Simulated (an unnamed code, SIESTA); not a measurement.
## Code comparison for HfMg₆Sn (Amm2, 8 atoms in the cell)

Self-consistent single point.

```
HfMg6Sn
1.0
    4.98242     0.00000     0.00000
    0.00000     3.25551     5.52429
    0.00000    -3.25551     5.52429
Mg Hf Sn
6 1 1
Direct
  0.50000   0.33261   0.83375
  0.50000   0.83375   0.33261
  0.50000   0.33298   0.33298
  0.00000   0.17340   0.66390
  0.00000   0.66390   0.17340
  0.00000   0.16599   0.16599
  0.00000   0.66911   0.66911
  0.50000   0.82826   0.82826
```

Shared settings, as the unnamed code writes them: kpoints.mp_grid.grid = 4 3 3; magnetization.spin_orbit = true; scf.occupations.method = gaussian; scf.occupations.width = 0.2 eV. Potentials and cutoffs stand in the table.

| code | model | pressure (GPa) | largest force (eV/Å) | cutoff |
|---|---|---|---|---|
| unnamed code | PBEsol with spin-orbit coupling, PAW files made with PBE | -1.22 | 0.122 | default |
| SIESTA | GGA PBEsol with spin-orbit coupling, numerical atomic orbitals TZP, PseudoDojo PBEsol fully relativistic norm-conserving potentials (rewritten from UPF to PSML) | – | 0.125 | grid 400 Ry |

Size of the force on each atom (eV/Å): Sizes of forces hide their directions.

| code | Mg1 | Mg2 | Mg3 | Mg4 | Mg5 | Mg6 | Hf7 | Sn8 |
|---|---|---|---|---|---|---|---|---|
| unnamed code | 0.012 | 0.012 | 0.014 | 0.047 | 0.047 | 0.004 | 0.122 | 0.071 |
| SIESTA | 0.030 | 0.030 | 0.005 | 0.084 | 0.084 | 0.012 | 0.125 | 0.065 |

A dash marks a value that a program does not give, or that is left out as unsure.

The spread over the programs that give each value: largest force within 0.003 eV/Å.

SIESTA uses small atom-centred bases, whose incompleteness enters pressures, forces and empty levels differently from a plane-wave cutoff.

The starting cell comes from a database of computed structures (which also holds hypothetical and non-ambient phases and stackings), without a prior relaxation at this level.

Left out of this page: Elk (with a known weakness of the program).

Keys are those of the unnamed code.
